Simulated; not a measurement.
Band offset of GaN/ZnO (10-10) on ZnO by the potential line-up, from a (10-10) superlattice of 3 layers of GaN and 5 of ZnO (both in the wurtzite type), in-plane lattice that of ZnO; the cell holds Ga6N6Zn10O10. Offsets are the edge of ZnO less that of GaN.

Values marked by level come from PBE (plane waves to 420 eV, PAW); HSE06 (plane waves to 420 eV, PAW). Geometries and values that name no level are of the first. No spin–orbit coupling; PBE gaps are too small against experiment. Its k-point mesh 7×5×1, Fermi–Dirac width 0.01 eV. HSE06 ran on meshes of its own (6×4×4); its edges and gaps are taken over the mesh and over extra points off it, mostly where PBE has its edges.

| quantity (eV) | GaN | ZnO |
|---|---|---|
| valence edge over the bulk's mean potential (HSE06) | 3.211 | 1.813 |
| conduction edge over the same (HSE06) | 5.908 | 4.239 |

In the superlattice the mean electrostatic potential energy in ZnO lies +0.457 eV against that in GaN (PBE).

**Question.** Work out the offsets and the type of alignment.

**Answer.** Valence: 1.813 − (3.211) + (+0.457) = -0.94 eV. Conduction: 4.239 − (5.908) + (+0.457) = -1.21 eV. The junction is type II (staggered).
